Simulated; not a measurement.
# Response to strain in KMgF3

The reference is KMgF3 in the cubic perovskite structure (space group Pm-3m, No. 221; a = 3.991 Å).

Strains are applied to the cell and any free atomic positions relax.

All numbers come from Kohn–Sham DFT with the PBEsol functional, run with PAW and 420 eV plane waves, scalar-relativistic without spin-orbit coupling.

```
isotropic strain (%)  band gap (eV)
--------------------  -------------
0                              7.12
0.6                            6.99
1.2                            6.86
1.8                               ?
2.4                            6.62
3                              6.50
```

Fit E_g = E₀ + Dε (ε in %) to the rows shown and predict the withheld row.

Least squares on the printed values gives E₀ = 7.11 eV, D = -206 meV per % of strain (largest residual 0.01 eV); this predicts 6.74 eV, and the run gives 6.74 eV, in agreement.

Stability against distortions was not tested.
